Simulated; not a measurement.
System: Li₂MnO₃ (C2/m, No. 12). Method: PBEsol-D3(BJ) (plane waves, PAW).

Run with plane-wave cutoff 520 eV, 8×8×8 k mesh, Fermi–Dirac smearing 0.01 eV, spin-polarised with parallel moments, scalar-relativistic PAW data made under PBE.

Cell (relaxed at this level):

```
Li2MnO3
1.0
    4.20213     2.42889    -0.00150
    4.20213    -2.42889     0.00150
    0.00000    -1.63993    -4.64143
Li Mn O
4 2 6
Direct
  0.50000   0.50000   0.00000
  0.00000   0.00000   0.50000
  0.33953   0.33953   0.50000
  0.66047   0.66047   0.50000
  0.83282   0.83282   0.00000
  0.16718   0.16718   0.00000
  0.22182   0.77818   0.22899
  0.77818   0.22182   0.77101
  0.93114   0.42400   0.22640
  0.57600   0.06886   0.22640
  0.06886   0.57600   0.77360
  0.42400   0.93114   0.77360
```
The run started spin-polarised and ended ferromagnetic, with 6.0 μB per cell.

Q: Predict the bulk modulus B0, band gap, direct gap at Γ and pressure derivative B′ of the bulk modulus.

A: 
* **bulk modulus B0**: 132 GPa
* **band gap**: 1.32 eV (direct)
* **direct gap at Γ**: 2.07 eV
* **pressure derivative B′ of the bulk modulus**: 4.5

Note: the magnetic order was assumed, not searched for or taken from measurement; the relaxation could not lower the start's symmetry, so the cell can be a saddle point above a distorted one; without U or exact exchange, gaps and moments of open d shells tend to come out too small; the bulk modulus comes from volumes at which shape and atoms were relaxed.

Computed values are for the static lattice.

It cost around 50 core-minutes (rough) of CPU time.
